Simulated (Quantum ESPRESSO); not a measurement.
Output of a Quantum ESPRESSO run (abridged):

```
     G-vector sticks info
     --------------------
     sticks:   dense  smooth     PW     G-vecs:    dense   smooth      PW
     Sum         847     673    211                16361    11791    1989

     bravais-lattice index     =            2
     lattice parameter (alat)  =      11.1167  a.u.
     unit-cell volume          =     343.4518 (a.u.)^3
     number of atoms/cell      =            2
     number of atomic types    =            2
     number of electrons       =        18.00
     number of Kohn-Sham states=           13
     kinetic-energy cutoff     =      40.0000  Ry
     charge density cutoff     =     200.0000  Ry
     scf convergence threshold =      1.0E-11
     mixing beta               =       0.7000
     number of iterations used =            8  plain     mixing
     Exchange-correlation=  SLA  PW   PBX  PBC
                           (   1   4   3   4   0   0   0)

     crystal axes: (cart. coord. in units of alat)
               a(1) = (  -0.500000   0.000000   0.500000 )
               a(2) = (   0.000000   0.500000   0.500000 )
               a(3) = (  -0.500000   0.500000   0.000000 )

     reciprocal axes: (cart. coord. in units 2 pi/alat)
               b(1) = ( -1.000000 -1.000000  1.000000 )
               b(2) = (  1.000000  1.000000  1.000000 )
               b(3) = ( -1.000000  1.000000 -1.000000 )

     ./in_pbe_v1.4.uspp.F.UPF
     Pseudo is Ultrasoft + core correction, Zval = 13.0
     Using radial grid of  889 points,  6 beta functions with:
     Q(r) pseudized with  6 coefficients,  rinner =    1.400   1.400   1.400
                                                       1.400   1.400

     ./p_pbe_v1.5.uspp.F.UPF
     Pseudo is Ultrasoft + core correction, Zval =  5.0
     Using radial grid of  903 points,  6 beta functions with:
     Q(r) pseudized with  8 coefficients,  rinner =    1.300   1.300   1.300
                                                       1.300   1.300

     atomic species   valence    mass     pseudopotential
     In               13.00   114.81800     In( 1.00)
     P                 5.00    30.97380     P ( 1.00)

     24 Sym. Ops. (no inversion) found

   Cartesian axes

     site n.     atom                  positions (alat units)
         1        In     tau(   1) = (   0.0000000   0.0000000   0.0000000  )
         2        P      tau(   2) = (  -0.2500000   0.2500000   0.2500000  )

     number of k points=    10  Gaussian smearing, width (Ry)=  0.0015
                       cart. coord. in units 2pi/alat
        k(    1) = (   0.0000000   0.0000000   0.0000000), wk =   0.0160000
        k(    2) = (  -0.2000000   0.2000000  -0.2000000), wk =   0.1280000
        k(    3) = (  -0.4000000   0.4000000  -0.4000000), wk =   0.1280000
   [... 7 lines left out ...]

     Dense  grid:    16361 G-vectors     FFT dimensions: (  36,  36,  36)

     Smooth grid:    11791 G-vectors     FFT dimensions: (  32,  32,  32)

     Initial potential from superposition of free atoms

     starting charge      16.4998, renormalised to      18.0000

     Self-consistent Calculation

     iteration #  1     ecut=    40.00 Ry     beta= 0.70
     Davidson diagonalization with overlap
     ethr =  1.00E-02,  avg # of iterations =  4.0

     total energy              =    -147.72409856 Ry
     estimated scf accuracy    <       2.56385166 Ry

     iteration #  2     ecut=    40.00 Ry     beta= 0.70
     Davidson diagonalization with overlap
     ethr =  1.00E-02,  avg # of iterations =  2.0

     total energy              =    -148.73556834 Ry
     estimated scf accuracy    <       1.48542203 Ry

     iteration #  3     ecut=    40.00 Ry     beta= 0.70
     Davidson diagonalization with overlap
     ethr =  8.25E-03,  avg # of iterations =  2.0

     total energy              =    -149.02187227 Ry
     estimated scf accuracy    <       0.01789536 Ry

   [... 5 blocks of this kind left out ...]

     iteration #  9     ecut=    40.00 Ry     beta= 0.70
     Davidson diagonalization with overlap
     ethr =  1.01E-10,  avg # of iterations =  2.0

     total energy              =    -149.02506620 Ry
     estimated scf accuracy    <          9.2E-11 Ry

     iteration # 10     ecut=    40.00 Ry     beta= 0.70
     Davidson diagonalization with overlap
     ethr =  5.11E-13,  avg # of iterations =  8.2

     End of self-consistent calculation

          k = 0.0000 0.0000 0.0000 (  1459 PWs)   bands (ev):

    -7.3203  -7.3203  -7.3203  -7.1758  -7.1758  -4.5891   6.8679   6.8679
     6.8679   7.4924  10.9338  10.9338  10.9338

          k =-0.2000 0.2000-0.2000 (  1465 PWs)   bands (ev):

    -7.3620  -7.3044  -7.3044  -7.1747  -7.1747  -4.1510   4.1776   6.4658
     6.4658   8.6422  11.4900  11.4900  11.6072

   [... 8 blocks of this kind left out ...]

     the Fermi energy is     7.2140 ev

!    total energy              =    -149.02506620 Ry
     estimated scf accuracy    <          5.9E-12 Ry
     smearing contrib. (-TS)   =      -0.00000000 Ry
     internal energy E=F+TS    =    -149.02506620 Ry

     The total energy is F=E-TS. E is the sum of the following terms:
     one-electron contribution =     -56.18076621 Ry
     hartree contribution      =      40.29060132 Ry
     xc contribution           =     -43.74539534 Ry
     ewald contribution        =     -89.38950597 Ry

     convergence has been achieved in  10 iterations

     Forces acting on atoms (cartesian axes, Ry/au):

     atom    1 type  1   force =    -0.00000000    0.00000000   -0.00000000
     atom    2 type  2   force =     0.00000000    0.00000000    0.00000000

     Total force =     0.000000     Total SCF correction =     0.000000

          total   stress  (Ry/bohr**3)                   (kbar)     P=       18.80
   0.00012781   0.00000000   0.00000000           18.80        0.00        0.00
   0.00000000   0.00012781   0.00000000            0.00       18.80        0.00
   0.00000000   0.00000000   0.00012781            0.00        0.00       18.80

   JOB DONE.
```

Question: Write an input that gives this output.

Answer: Other spellings and defaults could give the same log, and not every line can be read from it. The input that was run (DFT, PBE, plane waves, GBRV 1.5 ultrasoft (PBE) pseudopotentials):

```fortran
&control
 calculation = 'scf',
 prefix = 'InP',
 outdir = './tmp',
 pseudo_dir = './',
 tprnfor = .true.,
 tstress = .true.,
/
&system
 ibrav = 2,
 celldm(1) = 11.116684314,
 nat = 2,
 ntyp = 2,
 ecutwfc = 40,
 ecutrho = 200,
 occupations = 'smearing',
 smearing = 'gaussian',
 degauss = 0.00147,
/
&electrons
 conv_thr = 1.0e-11,
/
ATOMIC_SPECIES
In   114.8180  in_pbe_v1.4.uspp.F.UPF
P     30.9738  p_pbe_v1.5.uspp.F.UPF
ATOMIC_POSITIONS angstrom
In    0.000000000    0.000000000    0.000000000
P    -1.470674000    1.470674000    1.470674000
K_POINTS automatic
5 5 5  0 0 0
```

The starting cell comes from a database of computed structures (which also holds hypothetical and non-ambient phases and stackings), without a prior relaxation at this level. Its lattice was rescaled by a random factor within 2.5 % of one.
